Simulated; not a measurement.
Consider this model of amorphous Cu10Ni10Pd10Pt10P10. The frame is taken from the quench, at a set temperature of 300 K (mean kinetic temperature of the stretch 305 K), run with the CHGNet potential and a short-range wall. The volume is set by the preparation, not predicted. It is a model cell: composition and starting density were chosen by hand, and all elements were melted together. Levels lie close to the Fermi energy in this frame, and no moments were tried. The stretch lasted under a few ps.

```
CELL_PARAMETERS angstrom
      8.71537     0.00000     0.00000
      0.00000     8.71537     0.00000
      0.00000     0.00000     8.71537
ATOMIC_POSITIONS crystal
  Cu 0.86263 0.22556 0.45780
  Cu 0.54371 0.86348 0.23490
  Cu 0.33720 0.57813 0.59067
  Cu 0.83915 0.03198 0.19309
  Cu 0.57885 0.57081 0.19092
  Cu 0.57903 0.53977 0.71970
  Cu 0.87336 0.23601 0.97105
  Cu 0.31322 0.04777 0.80754
  Cu 0.46121 0.79656 0.78139
  Cu 0.36667 0.38440 0.19394
  Ni 0.03856 0.52447 0.61869
  Ni 0.36107 0.33118 0.75382
  Ni 0.20230 0.23377 0.98778
  Ni 0.98500 0.77985 0.52014
  Ni 0.18733 0.72393 0.80048
  Ni 0.80126 0.77618 0.11685
  Ni 0.38504 0.15284 0.55512
  Ni 0.06950 0.82033 0.22887
  Ni 0.59320 0.30389 0.91959
  Ni 0.13842 0.51143 0.10258
  Pd 0.66353 0.27475 0.20062
  Pd 0.31306 0.85410 0.03725
  Pd 0.83926 0.50859 0.28801
  Pd 0.63378 0.06283 0.44254
  Pd 0.80756 0.72494 0.75405
  Pd 0.65037 0.99262 0.95618
  Pd 0.33075 0.66740 0.30019
  Pd 0.79542 0.50979 0.98112
  Pd 0.81680 0.01894 0.69705
  Pd 0.02675 0.27427 0.22490
  Pt 0.31618 0.86220 0.53984
  Pt 0.60511 0.73803 0.49637
  Pt 0.22023 0.36588 0.43923
  Pt 0.09305 0.04855 0.42872
  Pt 0.36765 0.10630 0.27744
  Pt 0.99618 0.95844 0.94471
  Pt 0.08478 0.22886 0.71314
  Pt 0.79474 0.33608 0.71406
  Pt 0.39418 0.55017 0.95523
  Pt 0.54183 0.40049 0.46584
  P  0.14353 0.04086 0.15797
  P  0.42745 0.14967 0.02080
  P  0.80764 0.83571 0.36071
  P  0.08347 0.93256 0.67768
  P  0.61213 0.72048 0.96872
  P  0.08297 0.57315 0.35641
  P  0.00048 0.69106 0.99196
  P  0.15707 0.46287 0.83629
  P  0.79784 0.54898 0.55152
  P  0.59033 0.17372 0.70139
```

Level of theory: PBE, scalar-relativistic without spin-orbit coupling (plane waves to 420 eV, PAW). Sampling: one k-point at (1/4, 1/4, 1/4); Fermi-Dirac width 0.1 eV; no spin polarisation. One k-point is coarse where levels lie close to the Fermi energy, as here: forces can move by some tenths of an eV/Å on a denser mesh.

Question: What static pressure (without the ions' kinetic part) does the frame have on this sampling and cutoff?

Answer: 8.12 GPa

Question: What forces act on the atoms?

Answer: 
```json
[
 {"atom": "Cu1", "Fx": "0.33", "Fy": "0.62", "Fz": "-0.28"},
 {"atom": "Cu2", "Fx": "0.13", "Fy": "0.21", "Fz": "-0.42"},
 {"atom": "Cu3", "Fx": "-0.14", "Fy": "0.29", "Fz": "0.74"},
 {"atom": "Cu4", "Fx": "-0.01", "Fy": "0.96", "Fz": "0.54"},
 {"atom": "Cu5", "Fx": "0.01", "Fy": "0.13", "Fz": "0.21"},
 {"atom": "Cu6", "Fx": "-0.12", "Fy": "-0.22", "Fz": "1.12"},
 {"atom": "Cu7", "Fx": "0.48", "Fy": "-0.96", "Fz": "0.42"},
 {"atom": "Cu8", "Fx": "-0.15", "Fy": "-0.77", "Fz": "-0.36"},
 {"atom": "Cu9", "Fx": "0.58", "Fy": "0.31", "Fz": "-0.80"},
 {"atom": "Cu10", "Fx": "0.59", "Fy": "-0.36", "Fz": "-0.20"},
 {"atom": "Ni11", "Fx": "0.03", "Fy": "-0.04", "Fz": "0.33"},
 {"atom": "Ni12", "Fx": "0.41", "Fy": "0.48", "Fz": "0.04"},
 {"atom": "Ni13", "Fx": "-0.40", "Fy": "0.54", "Fz": "0.14"},
 {"atom": "Ni14", "Fx": "0.37", "Fy": "-0.99", "Fz": "-1.09"},
 {"atom": "Ni15", "Fx": "-1.30", "Fy": "0.02", "Fz": "-0.30"},
 {"atom": "Ni16", "Fx": "-0.01", "Fy": "-0.32", "Fz": "0.30"},
 {"atom": "Ni17", "Fx": "0.04", "Fy": "-0.46", "Fz": "0.73"},
 {"atom": "Ni18", "Fx": "-0.87", "Fy": "-1.51", "Fz": "0.11"},
 {"atom": "Ni19", "Fx": "-1.00", "Fy": "0.01", "Fz": "-0.06"},
 {"atom": "Ni20", "Fx": "-0.73", "Fy": "0.84", "Fz": "-0.45"},
 {"atom": "Pd21", "Fx": "-0.24", "Fy": "-0.63", "Fz": "-0.32"},
 {"atom": "Pd22", "Fx": "0.14", "Fy": "0.34", "Fz": "0.57"},
 {"atom": "Pd23", "Fx": "0.26", "Fy": "0.12", "Fz": "0.76"},
 {"atom": "Pd24", "Fx": "0.40", "Fy": "-0.76", "Fz": "-0.20"},
 {"atom": "Pd25", "Fx": "0.38", "Fy": "-0.14", "Fz": "0.81"},
 {"atom": "Pd26", "Fx": "-1.10", "Fy": "0.47", "Fz": "0.10"},
 {"atom": "Pd27", "Fx": "-0.38", "Fy": "0.01", "Fz": "-0.05"},
 {"atom": "Pd28", "Fx": "0.33", "Fy": "0.17", "Fz": "0.17"},
 {"atom": "Pd29", "Fx": "0.04", "Fy": "0.62", "Fz": "-0.98"},
 {"atom": "Pd30", "Fx": "-0.68", "Fy": "-0.23", "Fz": "-0.95"},
 {"atom": "Pt31", "Fx": "0.05", "Fy": "0.74", "Fz": "0.27"},
 {"atom": "Pt32", "Fx": "-0.43", "Fy": "-0.38", "Fz": "-0.07"},
 {"atom": "Pt33", "Fx": "0.04", "Fy": "-0.66", "Fz": "0.59"},
 {"atom": "Pt34", "Fx": "-0.35", "Fy": "0.30", "Fz": "0.49"},
 {"atom": "Pt35", "Fx": "0.68", "Fy": "-0.27", "Fz": "-0.68"},
 {"atom": "Pt36", "Fx": "0.91", "Fy": "-0.11", "Fz": "-0.35"},
 {"atom": "Pt37", "Fx": "-0.02", "Fy": "-0.83", "Fz": "-0.51"},
 {"atom": "Pt38", "Fx": "0.16", "Fy": "0.70", "Fz": "-0.84"},
 {"atom": "Pt39", "Fx": "0.19", "Fy": "0.27", "Fz": "0.03"},
 {"atom": "Pt40", "Fx": "0.38", "Fy": "-0.34", "Fz": "-0.48"},
 {"atom": "P41", "Fx": "-0.28", "Fy": "0.69", "Fz": "-0.07"},
 {"atom": "P42", "Fx": "1.46", "Fy": "-0.11", "Fz": "0.41"},
 {"atom": "P43", "Fx": "-0.47", "Fy": "0.97", "Fz": "-0.27"},
 {"atom": "P44", "Fx": "0.83", "Fy": "1.18", "Fz": "0.82"},
 {"atom": "P45", "Fx": "-0.72", "Fy": "-0.47", "Fz": "-0.08"},
 {"atom": "P46", "Fx": "0.61", "Fy": "0.51", "Fz": "0.40"},
 {"atom": "P47", "Fx": "0.53", "Fy": "-0.02", "Fz": "-0.22"},
 {"atom": "P48", "Fx": "0.53", "Fy": "-0.23", "Fz": "0.27"},
 {"atom": "P49", "Fx": "-0.62", "Fy": "-0.32", "Fz": "-0.07"},
 {"atom": "P50", "Fx": "-0.85", "Fy": "-0.37", "Fz": "-0.28"}
]
```
(forces in eV/Å)
